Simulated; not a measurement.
# NbC, response to strain

The parent structure is NbC in the rock salt structure (space group Fm-3m, No. 225; relaxed with 0.1 eV smearing).

```
CELL_PARAMETERS angstrom
      0.00000     2.24108     2.24108
      2.24108     0.00000     2.24108
      2.24108     2.24108     0.00000
ATOMIC_POSITIONS crystal
  C  0.00000 0.00000 0.00000
  Nb 0.50000 0.50000 0.50000
```

Cartesian axes are those of the cell as printed.

Strains are applied to the cell and any free atomic positions relax.

Computed with an electronic-structure code, r2SCAN, PAW, cutoff 500 eV, no spin-orbit coupling.

Candidates:
(a) tensor shear ε_yz = −0.90 %
(b) isotropic strain −0.16 %
(c) uniaxial strain ε_zz = −5.31 %

Notes on the quantities. energy relative to the base: free energy F.

Question: Order them by energy relative to the base, lowest first.

Answer: (b) isotropic strain −0.16 % (+0.3 meV/atom), (a) tensor shear ε_yz = −0.90 % (+2.1 meV/atom), (c) uniaxial strain ε_zz = −5.31 % (+81 meV/atom)

Whether these cells are dynamically stable was not tested. All final runs are without spin polarisation. An odd electron count without spin: NbC.
